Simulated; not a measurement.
Starting geometry of a relaxation of a model of amorphous Si24O47, as a machine-learned potential (CHGNet) left it. It is a model cell: composition and starting density were chosen by hand, and all elements were melted together. Formal charges leave 2 electrons over.

```
O47Si24
1.0
   10.17625     0.00000     0.00000
    0.00000    10.17625     0.00000
    0.00000     0.00000    10.17625
Si O
24 47
Direct
  0.34610   0.44562   0.85805
  0.34958   0.61720   0.45225
  0.86921   0.58371   0.29896
  0.23536   0.69035   0.71725
  0.96870   0.94448   0.55703
  0.32545   0.23394   0.62844
  0.60817   0.43754   0.98925
  0.69549   0.33614   0.24922
  0.53789   0.92517   0.12820
  0.09831   0.19227   0.47189
  0.44188   0.89096   0.39784
  0.59268   0.31047   0.73622
  0.09344   0.40610   0.00430
  0.59981   0.03167   0.87777
  0.85100   0.68984   0.57015
  0.51597   0.36939   0.47740
  0.38812   0.95251   0.69261
  0.15373   0.61456   0.22818
  0.09048   0.15057   0.18967
  0.95730   0.60184   0.82300
  0.82379   0.86306   0.78218
  0.25220   0.89844   0.18233
  0.86072   0.12919   0.36960
  0.75439   0.70784   0.04835
  0.16452   0.20546   0.32454
  0.02667   0.58539   0.32182
  0.29668   0.92386   0.33583
  0.43098   0.49697   0.51790
  0.23595   0.65349   0.56114
  0.09523   0.67626   0.79638
  0.66936   0.57945   0.01891
  0.97489   0.78549   0.52711
  0.65486   0.32744   0.09406
  0.15017   0.51881   0.10051
  0.44723   0.44246   0.98072
  0.94842   0.09181   0.23880
  0.65953   0.40783   0.83984
  0.09640   0.03683   0.52363
  0.41445   0.33844   0.74122
  0.96817   0.47630   0.92183
  0.56112   0.05470   0.03230
  0.27705   0.84346   0.72620
  0.84425   0.00246   0.46917
  0.74405   0.96225   0.87335
  0.42285   0.23906   0.50182
  0.33708   0.59069   0.79490
  0.81956   0.43673   0.26082
  0.55099   0.94316   0.28880
  0.75088   0.78295   0.66267
  0.94587   0.94438   0.71954
  0.45565   0.73228   0.41807
  0.72566   0.19358   0.31527
  0.17566   0.02910   0.12720
  0.85498   0.72814   0.89972
  0.15970   0.76699   0.17677
  0.06338   0.26899   0.08193
  0.20739   0.37704   0.89271
  0.60639   0.16238   0.78515
  0.56915   0.39198   0.33017
  0.49940   0.93136   0.80521
  0.32181   0.09864   0.70984
  0.28131   0.57348   0.31494
  0.63352   0.34840   0.58796
  0.94479   0.23825   0.45758
  0.65258   0.82395   0.07702
  0.17936   0.27952   0.58275
  0.84948   0.68451   0.17273
  0.79225   0.62764   0.43490
  0.45310   0.95103   0.54592
  0.89107   0.57468   0.67941
  0.38818   0.87194   0.09813
```

Method: PBE, scalar-relativistic without spin-orbit coupling (plane waves to 420 eV, PAW). Sampling: the zone centre alone; Fermi-Dirac width 0.02 eV; no spin polarisation. The cell may change its volume, not its shape.

Cut-offs for bonds: Si-Si 2.60 Å, Si-O 1.98 Å, O-O 1.58 Å. Two cations that share two anions don't count as bonded, nor two that share one unless they lie closer than Si-Si 2.38 Å.

### Question
What does the relaxation do?

### Answer
The energy falls by 37 meV/atom in 24 steps, and the largest force component goes from 0.58 to 0.021 eV/Å. Self-consistency was reached. The volume changes by +2.2 %, to 1076.9 Å³ (the energy change holds a step of up to some meV/atom where a fresh plane-wave basis is taken at the new cell). Stress components of up to 1.7 GPa stay. Mean coordination at one set of cut-offs (Si counts bonded Si neighbours as well as O): Si 4.00 to 4.04, O 2.04 to 2.02.

### Question
Which 12 atoms move most, and how (Å, apart from the cell's own change and a common shift)?

### Answer

| atom | dx | dy | dz |
|---|---|---|---|
| O54 | -0.35 | -0.58 | 0.52 |
| O31 | -0.56 | -0.14 | 0.52 |
| O67 | -0.62 | 0.07 | 0.40 |
| Si20 | -0.06 | 0.47 | 0.21 |
| Si24 | -0.35 | -0.23 | 0.21 |
| O50 | 0.04 | 0.37 | -0.27 |
| Si21 | 0.42 | 0.05 | -0.04 |
| O35 | -0.19 | -0.35 | 0.08 |
| O60 | 0.30 | 0.04 | -0.23 |
| O26 | -0.15 | 0.06 | -0.32 |
| O65 | -0.27 | -0.13 | -0.18 |
| O42 | 0.32 | -0.14 | 0.01 |
